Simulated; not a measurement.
Starting structure for the (110) surface of germanium, P on one of 2 atoms of the third shell, H on every dangling bond (bottom of the slab: built like the top, H on every dangling bond, free).

```xyz
18
Lattice="4.0729 0.0000 0.0000 0.0000 5.7600 0.0000 0.0000 0.0000 31.0000" Properties=species:S:1:pos:R:3 pbc="T T T"
Ge     0.0000     0.0000     9.3906
Ge     2.0365     4.3200     9.3906
Ge     2.0365     2.8800    11.4271
Ge     0.0000     1.4400    11.4271
Ge     0.0000     0.0000    13.4635
Ge     2.0365     4.3200    13.4635
Ge     2.0365     2.8800    15.5000
Ge     0.0000     1.4400    15.5000
P      0.0000     0.0000    17.5365
Ge     2.0365     4.3200    17.5365
Ge     2.0365     2.8800    19.5729
Ge     0.0000     1.4400    19.5729
Ge     0.0000     0.0000    21.6094
Ge     2.0365     4.3200    21.6094
H      0.0000     0.9064     8.1087
H      2.0365     3.4136     8.1087
H      0.0000     0.9064    22.8913
H      2.0365     3.4136    22.8913
```

Calculation: PBE (plane waves to 420 eV, PAW).

Set-up: 18 atoms, 14.8 Å thick at the start with caps and adatoms; mesh 7x5x1; 0.025 eV smearing; dipole correction on; 2 atoms held, the rest relaxed; start symmetry kept, larger cells not searched; spin-polarised, no spin-orbit, no U. Held atoms (counted from 1): 7, 8.

### Question
Which atoms move most when this structure relaxes, how far, and what energy is gained?

### Answer
the energy falls by 0.10 eV. In PBE it is, or lies within 0.01 eV a 1x1 cell of, the lowest of the 2 structures of its composition computed so far; larger cells were not tried. Moves over a fifth of the largest (Å, atoms counted from 1):

```tsv
atom	Δx	Δy	Δz
H17	0.00	-0.06	-0.24
Ge13	0.00	-0.09	-0.21
Ge14	0.00	-0.05	-0.16
Ge11	0.00	-0.01	-0.16
Ge10	0.00	0.13	-0.08
Ge12	0.00	-0.01	-0.15
H18	0.00	-0.02	-0.15
H15	0.00	-0.08	0.05
Ge1	0.00	-0.08	0.04
Ge6	0.00	-0.06	-0.03
P9	0.00	0.03	-0.07
Ge3	0.00	-0.06	-0.02
Ge5	0.00	-0.06	0.01
Ge4	0.00	-0.05	0.00
```

Path of the relaxation:

```
step  E − E_final (eV)  largest force component (eV/Å)
----  ----------------  ------------------------------
1                0.104                           0.494
2                0.014                           0.176
3                0.001                           0.058
4                0.000                           0.016
```
